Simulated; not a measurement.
Consider the following.

```xyz
2
Lattice="3.3718 0.0000 0.0000 -1.6859 3.0104 0.0000 0.0000 0.0000 5.4715" Properties=species:S:1:pos:R:3 pbc="T T T"
Tl     1.6859     0.9695     4.1036
Tl     0.0000     2.0409     1.3679
```

No spin polarisation.

Method: DFT with PBEsol, PAW potentials and a 420 eV plane-wave cutoff, no spin-orbit coupling. Γ-centred 19×19×11 mesh, Fermi–Dirac width 0.1 eV.

Q: Predict the band gap, space group and stress.

A: 
- Band gap: zero
- Space group: Cmcm (No. 63)
- Stress (xx, yy, zz, yz, xz, xy; compression positive): (1.4, 1.1, 1.0, 0.0, 0.0, 0.0) GPa

The cells carry an imposed strain or load. No phonon test of stability was made. The cell was made from Tl in the hcp (Mg type) structure (space group P6_3/mmc, No. 194) by this change: uniaxial strain ε_xx = −3.00 %.
